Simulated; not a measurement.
The parent structure is PbSe in the rock salt structure (space group Fm-3m, No. 225).

```yaml
crystal:
  lattice:
    - [0.00000, 3.10889, 3.10889]
    - [3.10889, 0.00000, 3.10889]
    - [3.10889, 3.10889, 0.00000]
  atoms:
    - { symbol: Pb, position: [0.00000, 0.00000, 0.00000] }
    - { symbol: Se, position: [0.50000, 0.50000, 0.50000] }
```

Cartesian axes are those of the cell as printed.

All numbers come from PBE, PAW, 420 eV (no spin-orbit coupling).

The change: the cell is compressed by 0.50 % along z with no lateral relaxation; the atoms relax in the strained cell.

Problem. Predict the stress tensor and what it implies for the stiffness.

Solution. Stress of the strained cell less that of the base (GPa, compression positive):
```
   0.06    0.00    0.00
   0.00    0.06    0.00
   0.00    0.00    0.60
```

Then −Δσ_ii/ε with ε = -0.0050 gives relaxed-ion elastic constants: C33 ≈ 119 GPa.

Stability against distortions was not tested.
